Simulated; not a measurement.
Band offsets of ZnS less Si at a (110) junction, both in the zinc blende type on the lattice of Si strained by +2 %, plain interfaces, from a 7/7 superlattice relaxed at PBE. Every level ran on that geometry; hybrids on coarser meshes.

Levels used, each named beside its values: PBE (plane waves to 420 eV, PAW); r2SCAN (plane waves to 500 eV, PAW); HSE06 (plane waves to 420 eV, PAW); HSE06 with spin-orbit coupling (plane waves to 420 eV, PAW). Geometries and values that name no level are of the first. Values not marked SOC have no spin–orbit coupling; PBE gaps are too small against experiment. Its k-point mesh 6×4×1, Fermi–Dirac width 0.01 eV. HSE06 ran on meshes of its own (5×4×5, 4×3×1, 4×3×5); its edges and gaps are taken over the mesh and over extra points off it, mostly where PBE has its edges.

| level | valence offset (eV) | conduction offset (eV) | alignment |
|---|---|---|---|
| PBE | -1.33 | -0.08 | – |
| r2SCAN | -1.48 | +0.13 | – |
| HSE06 edges, PBE line-up | [?] | [?] | – |
| HSE06 | [?] | [?] | – |
| HSE06+SOC | [?] | [?] | – |

Q: Fill in the missing entries.

A: 
- HSE06 edges, PBE line-up, valence offset (eV): -1.71
- HSE06 edges, PBE line-up, conduction offset (eV): +0.18
- HSE06, valence offset (eV): -1.72
- HSE06, conduction offset (eV): +0.17
- HSE06+SOC, valence offset (eV): -1.71
- HSE06+SOC, conduction offset (eV): +0.17

Against the last row, PBE's valence offset differs by +0.38 eV and its conduction offset by -0.25 eV (PBE less that row).
